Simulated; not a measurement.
Results of r²SCAN+SOC (PAW) for ZnSnO₃ (R-3, No. 148; cell taken from a computed entry).

Run with plane-wave cutoff 560 eV, 8×8×8 k mesh, Fermi–Dirac smearing 0.01 eV, PAW data made under PBE.

Cell (relaxed with PBEsol):

```
SnZnO3
1.0
    2.65354     1.53202     4.67542
   -2.65354     1.53202     4.67542
    0.00000    -3.06405     4.67542
Zn Sn O
2 2 6
Direct
  0.36500   0.36500   0.36500
  0.63500   0.63500   0.63500
  0.14916   0.14916   0.14916
  0.85084   0.85084   0.85084
  0.04961   0.44640   0.75760
  0.95039   0.55360   0.24240
  0.75760   0.04961   0.44640
  0.24240   0.95039   0.55360
  0.44640   0.75760   0.04961
  0.55360   0.24240   0.95039
```

Q: Predict the band gap and smallest direct gap on the k points sampled.

A: 
- band gap = 2.13 eV (indirect)
- smallest direct gap on the k points sampled = 2.19 eV

Note: cell and atoms aren't relaxed at this level (largest force component 0.18 eV/Å, pressure -0.8 GPa).

Computed values are for the static lattice.

It cost around 40 core-minutes (rough) of CPU time.
